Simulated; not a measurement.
The reference is PbZrO3 (space group R3c, No. 161; a = 5.8429 Å, c = 14.4283 Å (hexagonal axes); a hypothetical phase, not in the database extracts checked).

Calculations: PBEsol (PAW, no spin-orbit coupling).

Base values:

```
Item                       Value
-------------------  -----------
Lattice parameter a  11.041 bohr
Band gap                 2.95 eV
```

Modification: a hydrostatic pressure of 1.5 GPa.

Q: What does the calculation give for the lattice parameter a and band gap after the change?

A: The lattice parameter a decreases by 0.033 bohr, from 11.041 bohr to 11.008 bohr; the band gap falls by 0.025 eV, from 2.95 eV to 2.93 eV.

With Pb present, leaving out spin-orbit coupling can change the band edges. Load acts through the strain it causes; cell and atoms are relaxed under it. No phonon test of stability was made.
